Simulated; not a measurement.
Surface dipole of S on the unreconstructed (111) surface of fcc Rh against coverage, at the site 'hollow Rh-Rh-Rh over Rh at depth 2.2 Å', the lowest in the largest cell among the sites where it stayed whole and in place in three cells or more (slabs this thin don't tell apart sites within some 0.05 eV). Each cell holds one S; the change of the work function counts from the clean slab in the same cell, the adsorption energy from ⅛ S8(g) (no zero-point or thermal terms).

These are PBE (plane waves to 420 eV, PAW) values and carry that method's errors.

Slabs of 4 planes (6.5 Å), the lower half held, dipole-corrected, Fermi-Dirac smearing 0.1 eV, no spin-orbit coupling.

```csv
area an adsorbate A (Å²),k-mesh,Δφ (eV),E_ads (eV),height (Å),moment of the cell (μB)
25.4,6x6,0.05,-2.37,1.62,no spin
12.7,6x12,-0.31,-1.62,1.65,no spin
6.4,12x12,-0.62,-0.35,1.79,no spin
```

Problem. Work out the dipole that each adsorbate adds along the outward normal, from the Helmholtz relation, and say how it changes with coverage.

Solution. A sheet of dipoles p at n = 1/A per area shifts the vacuum level, Δφ = −e n p/ε₀, so p = −ε₀ A Δφ/e with ε₀ = 0.005526 e/(V·Å) and 1 e·Å = 4.803 D. A = 25.4 Å²: p = -0.007 e·Å = -0.03 D. A = 12.7 Å²: p = 0.022 e·Å = 0.10 D. A = 6.4 Å²: p = 0.022 e·Å = 0.11 D. At the lowest coverage it is too small to have a sign that means much; in the densest layer it is 0.11 D.

Topping's model of dipoles that weaken each other is not fitted: it wants three cells n × n with a clear dipole that keeps its sign and shrinks with coverage.

Binding. From the thinnest to the densest layer E_ads moves by 2.02 eV: binding is weaker in the densest layer. The k-meshes are equally dense in all three cells, but the slabs are thin, which leaves some hundredths of an eV open. The clean host was not checked against rearrangement.
